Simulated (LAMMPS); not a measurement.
Melts of CdSe (zinc blende) cooled to 300 K at several rates.

Computed with classical MD, pair style bop, file CdTeSe.bop.table (LAMMPS). Each row is a single quench of a 64-atom cell, so small differences between rates may be scatter. Energies are those of the relaxed structures at 0 K; densities are at 300 K.

| cooling rate (K/s) | energy above the crystal | state | density | coordination number of Cd by Se | rough cost |
|---|---|---|---|---|---|
| 3e+12 | 0.197 eV/atom | glass | 5.71 g/cm³ (one sample) | 4.13 (counted to 3.38 Å) | 40 core-minutes |
| 1e+13 | 0.237 eV/atom | glass | 5.53 g/cm³ (one sample) | 4.03 (counted to 3.38 Å) | 15 core-minutes |
| 1e+14 | - | glass | 5.61 g/cm³ (one sample) | 4.11 (counted to 3.30 Å) | 11 core-minutes |

Costs are rough and include melting and analysis.

Caution: the real compound evaporates as cadmium and selenium when heated in the open, so its melt has to be held under vapour pressure. The simulation leaves this out.
